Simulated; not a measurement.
Rock-salt LaN was calculated with HSE06+SOC (plane waves, PAW).

Settings: plane-wave cutoff 460 eV, 8×8×8 k mesh, Fermi–Dirac smearing 0.01 eV, PAW data made under PBE.

Cell (measured lattice):

```cif
data_LaN
_chemical_formula_sum 'La1 N1'
_space_group_name_H-M_alt 'P 1'
_space_group_IT_number 1
_cell_length_a 3.75120
_cell_length_b 3.75120
_cell_length_c 3.75120
_cell_angle_alpha 60.000
_cell_angle_beta 60.000
_cell_angle_gamma 60.000
loop_
_space_group_symop_operation_xyz
  'x, y, z'
loop_
_atom_site_label
_atom_site_type_symbol
_atom_site_fract_x
_atom_site_fract_y
_atom_site_fract_z
_atom_site_occupancy
La1 La 0.00000 0.00000 0.00000 1
N1 N 0.50000 0.50000 0.50000 1
```

**Question.** Estimate the band gap and Γ–Γ gap that the calculation returns.

**Answer.** 
band gap: 0.65 eV (on the SCF k mesh) (direct)
Γ–Γ gap: 4.02 eV

Note: cell and atoms aren't relaxed at this level (pressure -1.3 GPa).

Static lattice: no zero-point or thermal effects.

The program is a quantum-chemistry and plane-wave code.
